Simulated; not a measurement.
The reference is ZnNi3N in the anti-perovskite structure (space group Pm-3m, No. 221; non-magnetic; a cell from a computed database, its experimental status unchecked).

```xyz
5
Lattice="3.7103 0.0000 0.0000 0.0000 3.7103 0.0000 0.0000 0.0000 3.7103" Properties=species:S:1:pos:R:3 pbc="T T T"
Zn     0.0000     0.0000     0.0000
Ni     0.0000     1.8551     1.8551
Ni     1.8551     0.0000     1.8551
Ni     1.8551     1.8551     0.0000
N      1.8551     1.8551     1.8551
```

The values are results of DFT with PBEsol, PAW potentials and a 420 eV plane-wave cutoff, without spin-orbit coupling, not measurements.

Base values:

The lattice parameter a is 3.710 Å.

Perturbation: cell and atoms relaxed at a pressure of 3 GPa.

How does this affect the lattice parameter a?

The lattice parameter a decreases by 0.016 Å to 3.694 Å.

Load acts through the strain it causes; cell and atoms are relaxed under it. Stability against distortions was not tested. Seeded moments were not kept for the base. The final runs are not spin-polarised. An odd electron count without spin: ZnNi3N.
